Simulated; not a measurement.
Start from MgSe in the rock salt structure (space group Fm-3m, No. 225; a = 5.473 Å). Axes: x, y, z lie along the cube axes.

The values are results of plane-wave PAW DFT at the r2SCAN level (unnamed code 500 eV), no SOC, earlier PAW set, not measurements.

Strains are applied to the cell and any free atomic positions relax; under biaxial strain the out-of-plane vector relaxes too.

One change was made to it. Results:

```tsv
quantity	base	after
energy relative to the base (free energy F)	0 meV/atom	+23 meV/atom
valence-band top at Γ (three highest levels, from the VBM)	0.00, 0.00, 0.00 eV	0.00, -0.25, -0.25 eV
pressure (mean of the normal stresses, compression positive)	0.00 GPa	-3.04 GPa
```

Q: Which change produced these results?
A. strain tensor (xx, yy, zz, yz, xz, xy) = (+1.26, −0.30, −1.86, +0.92, +0.06, +0.34) %
B. uniaxial strain ε_yy = +5.98 %
C. biaxial strain +0.69 %, plane normal [110], relaxed out of plane

A: B, uniaxial strain ε_yy = +5.98 %. For comparison, the energy relative to the base in the other runs: strain tensor (xx, yy, zz, yz, xz, xy) = (+1.26, −0.30, −1.86, +0.92, +0.06, +0.34) % gives +4.5 meV/atom; biaxial strain +0.69 %, plane normal [110], relaxed out of plane gives +0.9 meV/atom.

A biaxial case was relaxed in a doubled cell and then solved in the primitive one. The levels and masses belong to the bands next to the band gap. Stability against distortions was not tested.
